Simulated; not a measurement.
Starting geometry of a relaxation of a model of amorphous Pd$_{38}$P$_{10}$, as a machine-learned potential (CHGNet) left it. It is a model cell: composition and starting density were chosen by hand, and all elements were melted together.

```xyz
48
Lattice="9.0100 0.0000 0.0000 0.0000 9.0100 0.0000 0.0000 0.0000 9.0100" Properties=species:S:1:pos:R:3 pbc="T T T"
Pd     1.9796     6.0654     6.7793
Pd     8.8601     7.8851     6.3668
Pd     0.4456     3.5975     0.6536
Pd     6.3066     0.3120     6.8411
Pd     4.1687     5.1185     5.0101
Pd     0.5834     3.2414     6.4057
Pd     4.0728     7.7801     7.5070
Pd     8.2072     8.7851     8.8269
Pd     5.5837     3.7449     0.7252
Pd     6.2652     0.8886     1.6366
Pd     5.1006     0.4267     4.3260
Pd     0.8848     0.6811     4.5659
Pd     4.7529     7.2301     2.8847
Pd     7.4630     1.7396     4.4660
Pd     0.0922     6.0497     4.4878
Pd     2.8699     2.4853     4.7276
Pd     8.9402     6.3892     1.4685
Pd     8.3750     5.3602     7.7884
Pd     1.7892     0.7542     7.3005
Pd     5.1263     2.7351     6.3438
Pd     3.0398     0.5534     2.4522
Pd     5.3067     2.9595     3.4331
Pd     2.8511     7.8505     4.8773
Pd     1.9228     8.0086     0.4562
Pd     3.7235     5.8260     0.4866
Pd     7.6691     8.1368     3.2610
Pd     5.4809     5.2371     7.4413
Pd     7.1890     4.2799     5.4870
Pd     4.3267     1.4134     8.7231
Pd     0.2374     1.0875     1.9250
Pd     6.9610     5.1508     2.8739
Pd     2.9736     3.2811     1.8654
Pd     2.2750     5.8281     2.8898
Pd     6.3358     6.9051     0.6831
Pd     6.2528     6.9431     5.2662
Pd     7.4070     2.5012     8.1945
Pd     2.8514     3.6141     7.9718
Pd     0.3696     3.5049     3.4438
P      6.9035     7.0921     7.4666
P      4.4205     8.3643     0.8237
P      1.9113     4.5863     4.9792
P      3.8800     0.7728     6.2168
P      7.4768     2.8839     1.9607
P      1.9663     1.7035     0.4382
P      4.5971     4.9662     2.5987
P      8.4577     1.2157     6.5568
P      1.0152     7.9285     3.0505
P      1.4712     5.5822     8.9526
```

The numbers are results of PBE, scalar-relativistic without spin-orbit coupling (plane waves to 420 eV, PAW), not measurements. Sampling: one k-point at (1/4, 1/4, 1/4); Fermi-Dirac width 0.1 eV; no spin polarisation. One k-point is coarse where levels lie close to the Fermi energy, as here: forces can move by some tenths of an eV/Å on a denser mesh. The cell may change its volume and shape.

Cut-offs for bonds: Pd-Pd 3.42 Å, Pd-P 2.78 Å, P-P 2.57 Å.

Q: What does the relaxation do?

A: The energy falls by 28 meV/atom in 15 steps, and the largest force component goes from 0.50 to 0.026 eV/Å. Self-consistency was reached. The volume changes by +1.8 %, to 744.9 Å³ (the energy change holds a step of up to some meV/atom where a fresh plane-wave basis is taken at the new cell). Stress components of up to 0.1 GPa stay. Mean coordination at one set of cut-offs (metal atoms count anions alone where O, N, F or Cl are present): Pd 12.21 to 11.74, P 7.80 to 7.40.

Q: Which 12 atoms move most, and how (Å, apart from the cell's own change and a common shift)?

A: 
| atom | dx | dy | dz |
|---|---|---|---|
| Pd8 | 0.19 | 1.02 | -0.15 |
| Pd20 | -0.64 | -0.08 | 0.66 |
| Pd36 | -0.18 | 0.46 | -0.78 |
| Pd37 | -0.48 | 0.06 | 0.57 |
| Pd29 | -0.35 | -0.08 | 0.52 |
| Pd3 | -0.60 | -0.07 | 0.10 |
| Pd21 | -0.17 | -0.56 | 0.15 |
| Pd1 | 0.50 | -0.25 | 0.05 |
| Pd2 | 0.05 | 0.02 | 0.49 |
| Pd34 | 0.20 | 0.34 | -0.25 |
| Pd32 | -0.20 | -0.33 | 0.22 |
| Pd12 | 0.14 | -0.36 | 0.22 |
